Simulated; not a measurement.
A periodic model of liquid or glassy (it is in mid-quench) Mo₅₄S₁₀₈: The frame is taken from the quench, at a set temperature of 1035 K (mean kinetic temperature of the ramp that ends there 1084 K), run with the CHGNet potential and a short-range wall. The volume is set by the preparation, not predicted. It is a model cell: composition and starting density were chosen by hand, and all elements were melted together. Levels lie close to the Fermi energy in this frame, and no moments were tried. The stretch lasted under a few ps.

```xyz
162
Lattice="16.3450 0.0000 0.0000 0.0000 16.3450 0.0000 0.0000 0.0000 16.3450" Properties=species:S:1:pos:R:3 pbc="T T T"
Mo    16.2432     6.6718     9.8915
Mo    15.1623     2.2805    10.1925
Mo    13.4976     1.1940     8.1255
Mo    13.3764     2.2821    12.0054
Mo     5.2783     1.5337     8.7711
Mo     8.6737     8.5019    13.3119
Mo     6.1623     8.5981    11.5681
Mo     0.1735     9.2695    13.0500
Mo    12.6542    12.8006    15.7290
Mo    12.4432     5.4050    12.7473
Mo     5.7292     1.9356     3.5974
Mo    14.2879    14.8524    14.3383
Mo     6.7984    13.2783     2.0723
Mo     8.0256    10.8724    14.7967
Mo    12.4440    14.9623     7.0481
Mo     1.6152     0.3700    13.0444
Mo     2.8855    16.0247     3.1207
Mo     9.1807    15.2207     1.1979
Mo    13.4398     5.7983     3.8692
Mo     6.1183     6.8001     7.5354
Mo    15.1729    16.2032    12.0505
Mo    12.6200     9.0694     3.7421
Mo    14.7082     4.0398     7.9100
Mo     8.7901     1.5357     3.0933
Mo     8.9227    12.6291     0.3811
Mo     8.1330     6.0694     5.5379
Mo    14.9357     3.5573     3.6718
Mo    10.6769     7.3819     4.9998
Mo     8.3974     7.8543    10.2957
Mo     8.3937     8.8105     7.1832
Mo     6.7316     9.7611     9.1366
Mo     4.7658     3.6304     7.4367
Mo    10.4437     2.0441     0.3678
Mo     6.3637    16.1871     1.7444
Mo     3.1710     0.6090    10.4011
Mo    10.5412    10.3749     5.4230
Mo    10.8702    10.9427    14.2173
Mo     4.3518    16.2802    12.8633
Mo     1.7367     8.7859    10.6577
Mo    13.6953    12.1755    13.3938
Mo     0.4363     0.9197     3.4514
Mo    10.7057     5.2815     3.6005
Mo     3.9828     8.0197     9.5583
Mo     1.9268    13.8742     4.7613
Mo     4.6112    13.9803     3.9149
Mo    14.4935     1.9527     5.7747
Mo    12.5159     8.8878    12.8311
Mo    11.8902    16.1123    15.2960
Mo    11.6619     2.6273    14.5063
Mo    11.8206    12.2516     6.6689
Mo     7.7932     4.0470     3.3141
Mo    13.0578    11.9278     4.3743
Mo    13.7773     4.7924    10.6072
Mo     1.6693     7.9456     7.8201
S      9.0884    10.0338     8.9973
S     16.1973    16.1526    14.6449
S      4.2318    16.0126     8.3323
S     15.3522     5.6738     2.4504
S      0.0971    14.6797     2.9800
S      1.9381    16.2134     5.2925
S     13.0261    10.3367     6.0637
S      4.5147     1.3541     1.7436
S     14.0811     6.9209    11.8549
S      7.2016    14.5476    16.1839
S      1.5359    10.6644    12.0935
S      3.8694     8.1218    12.0978
S      7.9951    10.3027    12.2469
S      0.8661     7.3272     5.4027
S     14.4874    15.9524     6.4372
S      5.9876     3.8507     1.9472
S      5.2310    16.1116     4.5107
S      0.6271     7.1981    12.1756
S     10.5348     5.4097     5.9983
S     15.0314    12.5799    15.3961
S     12.8663     2.7294     9.6895
S      1.3936    11.6958     3.5824
S     12.7491     1.4383     0.3557
S     12.8788     3.2489     6.6924
S     14.0314    14.9396     0.2657
S      3.8464     5.9129     8.1537
S     10.1335     0.8785    14.4070
S      9.6559     3.5110     2.1764
S     14.3126     1.2465     3.5262
S      3.5474    13.1818     6.1672
S      6.8403    11.3811     0.4869
S     16.3209     9.8968    15.6366
S      8.4089     6.6389     7.9993
S      2.8906     0.1296    14.9366
S     10.9326    11.4956     0.2330
S      2.9730    14.8828    11.5755
S     14.0895    13.4028     6.2433
S     16.2453     4.4055    10.5189
S     10.1264     8.1310    11.7110
S      3.3439     2.6873     9.0309
S      0.5847     5.3657     7.9737
S     10.8503     0.5186     2.4023
S     11.6434    11.3396    11.9936
S     12.9561     7.6137     5.5075
S     11.2619    14.4037     0.7717
S     16.3401     8.9063     9.1025
S      1.2421    15.8426     1.6879
S     15.9160     1.7811     7.9332
S      0.3893     2.6929     5.2863
S      5.1191     8.9776     7.5854
S     11.3292    13.8670     4.9971
S      5.0610    10.5534    10.6543
S     10.9656     4.1326    16.0400
S      6.6358     7.9344     5.5934
S      2.5678     9.7917     8.7793
S     14.9217    13.7018    12.1312
S     11.5864    16.2698     8.7003
S     14.1217     6.3732     8.7188
S     12.4044     3.7381     3.9464
S      8.6408     8.9705     4.6610
S     14.4577    10.8628     2.5203
S     11.0074     3.3897    12.3803
S      7.1099     2.8111     8.0598
S     11.0672     7.7901     2.3284
S      3.0662     2.1021    12.0149
S      6.5257    12.7930     4.4382
S      6.7755    12.2774     8.6985
S     11.1089    10.7371     3.2357
S      0.0986    12.2777     5.1015
S     10.9224     9.0226     7.4494
S     15.0221     9.2932     3.8630
S      6.9324    11.0699     7.0542
S      0.7551     0.4853    10.7307
S     12.3049     5.8533     1.9473
S     13.3883     0.3209    13.4269
S     11.7273     7.1865    14.2492
S     13.9191     3.7679    13.7977
S      2.1744     8.7934     5.7020
S     11.1424     0.7514     6.9082
S     14.0680    16.1084    10.1703
S     11.9673    14.0754    13.7840
S      8.6986     6.3534     3.2296
S      4.6542    14.3843     1.2623
S      5.0186    11.8303     2.9305
S      6.3131    14.8879    12.5332
S      7.7845     2.4711     5.0810
S     12.8539     9.9972    14.8439
S      0.6251     8.0975    15.0046
S      9.0223    13.0296     2.5946
S      6.7609     0.2664    13.6950
S      6.4980     8.9101    14.0833
S      8.0296     1.1164     0.6822
S      4.5939     2.3166     5.6966
S      2.7441    13.6603     2.5772
S      8.0471    15.5961     3.3162
S     14.5282    10.1299    12.1766
S      6.0038     5.2517     5.6288
S      0.3469     2.7251     2.1142
S      9.0849    12.7487    14.0812
S     11.5712     5.7282    10.5607
S      5.7731     1.1759    11.0566
S      9.4936    12.0954     6.4635
S      9.5865     8.9941    15.3440
S     15.9195     1.9854    12.9595
S      6.0433     6.4999    10.0937
S      7.6389     6.4731    12.5240
S     14.8040     5.1184     5.7957
S     12.1853    13.0083     8.6562
```

Computed with PBE, scalar-relativistic without spin-orbit coupling (plane waves to 420 eV, PAW). Sampling: the zone centre alone; Fermi-Dirac width 0.1 eV; no spin polarisation. One k-point is coarse where levels lie close to the Fermi energy, as here: forces can move by some tenths of an eV/Å on a denser mesh.

### Question
What static pressure (without the ions' kinetic part) does the frame have on this sampling and cutoff?

### Answer
0.40 GPa

### Question
Which atoms bear the largest forces, and how large is the r.m.s. force component?

### Answer
S129 (4.68 eV/Å along [-0.72, 0.68, -0.16]), Mo28 (4.48 eV/Å along [0.00, 0.88, -0.47]), Mo17 (4.36 eV/Å along [0.93, -0.04, 0.37]), Mo12 (3.72 eV/Å along [0.27, -0.93, 0.26]), Mo46 (3.58 eV/Å along [0.84, -0.46, 0.27]), S101 (3.50 eV/Å along [-0.66, 0.24, -0.71]), S119 (3.27 eV/Å along [0.15, 0.26, 0.95]), Mo19 (3.15 eV/Å along [0.63, 0.43, 0.65]). The r.m.s. component is 1.09 eV/Å.
